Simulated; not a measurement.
Consider a 24-atom cell of (Sn,Pb)O2 started in the rutile structure, site fractions Sn 0.500, Pb 0.500, short-range order 0.00 among the nearest mixed sites of the first mixed sublattice (0 is random, a negative value favours unlike neighbours), space group Pmm2 at the end, an ordered arrangement that its symmetry holds. Its start:

```yaml
crystal:
  lattice:
    - [4.95654, 4.95654, 0.00000]
    - [-4.95652, 4.95652, 0.00000]
    - [0.00000, 0.00000, 6.68937]
  atoms:
    - { symbol: Sn, position: [0.00000, 0.00000, 0.99634] }
    - { symbol: Pb, position: [0.00000, 0.00000, 0.50257] }
    - { symbol: Sn, position: [0.50000, 0.50000, 0.99852] }
    - { symbol: Sn, position: [0.50000, 0.50000, 0.50159] }
    - { symbol: Pb, position: [0.50000, 0.00000, 0.24740] }
    - { symbol: Pb, position: [0.50000, 0.00000, 0.75257] }
    - { symbol: Pb, position: [0.00000, 0.50000, 0.24849] }
    - { symbol: Sn, position: [0.00000, 0.50000, 0.75210] }
    - { symbol: O, position: [0.29715, 0.00000, 0.99975] }
    - { symbol: O, position: [0.30576, 0.00000, 0.49992] }
    - { symbol: O, position: [0.80132, 0.50000, 0.98861] }
    - { symbol: O, position: [0.80337, 0.50000, 0.51130] }
    - { symbol: O, position: [0.50000, 0.31708, 0.24986] }
    - { symbol: O, position: [0.50000, 0.31556, 0.75017] }
    - { symbol: O, position: [0.00000, 0.81037, 0.23854] }
    - { symbol: O, position: [0.00000, 0.80062, 0.76205] }
    - { symbol: O, position: [0.50000, 0.68292, 0.24986] }
    - { symbol: O, position: [0.50000, 0.68444, 0.75017] }
    - { symbol: O, position: [0.00000, 0.18963, 0.23854] }
    - { symbol: O, position: [0.00000, 0.19938, 0.76205] }
    - { symbol: O, position: [0.70285, 0.00000, 0.99975] }
    - { symbol: O, position: [0.69424, 0.00000, 0.49992] }
    - { symbol: O, position: [0.19868, 0.50000, 0.98861] }
    - { symbol: O, position: [0.19663, 0.50000, 0.51130] }
```

Calculation: PBE (plane waves to 420 eV, PAW). Scalar-relativistic, without spin–orbit coupling; with elements this heavy it can move edges by tenths of an eV. Its k-point mesh 4×4×4, Fermi–Dirac width 0.01 eV.

### Question
Predict the alloy's volume, bond lengths and gap.

### Answer
- volume per atom: 13.63 Å³
- O–Sn bonds (within 1.22 times the sum of covalent radii): 2.110 Å on average, from 2.087 to 2.128 (24)
- O–Pb bonds (within 1.22 times the sum of covalent radii): 2.188 Å on average, from 2.141 to 2.221 (24)
- PBE gap: probably none. The sampled k-points alone leave 0.10 eV, but the bands are inverted at Γ, where a filled state with Sn and Pb character lies below an empty one that is almost purely O. The bands can thus cross between the mesh points
